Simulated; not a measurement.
CoP3, response to strain

The reference is CoP₃ (space group Im-3, No. 204; a = 7.640 Å; non-magnetic). Axes: x, y, z lie along the cube axes.

Strains are applied to the cell and any free atomic positions relax; under biaxial strain the out-of-plane vector relaxes too.

All numbers come from DFT with PBEsol, PAW potentials and a 420 eV plane-wave cutoff, spin-orbit coupling left out.

Candidates:
(a) isotropic strain +1.93 %
(b) tensor shear ε_xz = −0.19 %
(c) biaxial strain −3.44 %, plane normal [001], relaxed out of plane
(d) isotropic strain −1.27 %

Notes on the quantities. energy relative to the base: free energy F.

Question: Order them by energy relative to the base, lowest first.

Answer: (b) tensor shear ε_xz = −0.19 % (+0.1 meV/atom), (d) isotropic strain −1.27 % (+11 meV/atom), (a) isotropic strain +1.93 % (+23 meV/atom), (c) biaxial strain −3.44 %, plane normal [001], relaxed out of plane (+43 meV/atom)

A case with no gap was solved on a k-mesh chosen for an insulator, which is coarse for it. Whether these cells are dynamically stable was not tested. Starting moments died away, wholly or in part, for the base; another magnetic solution may exist. The final runs are not spin-polarised.
